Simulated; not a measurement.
We look at the energy of one form of TaTe over another. The value is E(A) − E(B), in meV per atom.

A: TaTe (CsCl type, Pm-3m), 2 atoms in the cell; this is a structure built by hand that this text hasn't matched to a measured one; metallic (partly filled levels) with PBE, k-point mesh 10×10×10 on the run's own vectors.
```xyz
2
Lattice="3.4205 0.0000 0.0000 0.0000 3.4205 0.0000 0.0000 0.0000 3.4205" Properties=species:S:1:pos:R:3 pbc="T T T"
Ta     0.0000     0.0000     0.0000
Te     1.7102     1.7102     1.7102
```

B: TaTe (Cmcm), 4 atoms in the cell; this is a structure built by hand that this text hasn't matched to a measured one; metallic (partly filled levels) with PBE, k-point mesh 10×8×10 on the run's own vectors.
```
CELL_PARAMETERS angstrom
      3.60689     0.00000     0.00000
      0.00000     0.00000    -4.76370
     -1.80345     5.09349     0.00000
ATOMIC_POSITIONS crystal
  Te 0.36284 0.25000 0.72567
  Ta 0.07774 0.25000 0.15548
  Te 0.63716 0.75000 0.27433
  Ta 0.92226 0.75000 0.84452
```

Computed with an electronic-structure code (plane waves, PAW), the program's default PAW set, cutoff 420 eV. The structures are at rest with PBE. Neutral cells; Fermi-Dirac smearing of at most 0.05 eV in the solids, energies taken to zero width. A dispersion term (D3(BJ), or D4 for r2SCAN) was computed beside these levels and is taken off wherever the name lacks it. Static lattices, no vibrational contributions. The runs are scalar-relativistic, without spin-orbit coupling. No phonons were computed, so the higher form may be unstable once its symmetry is let go.

Question: What value does PBE give?

Answer: 95 meV/atom for A less B, so TaTe (Cmcm) (B) lies lower.

The program is a code for electronic structure.
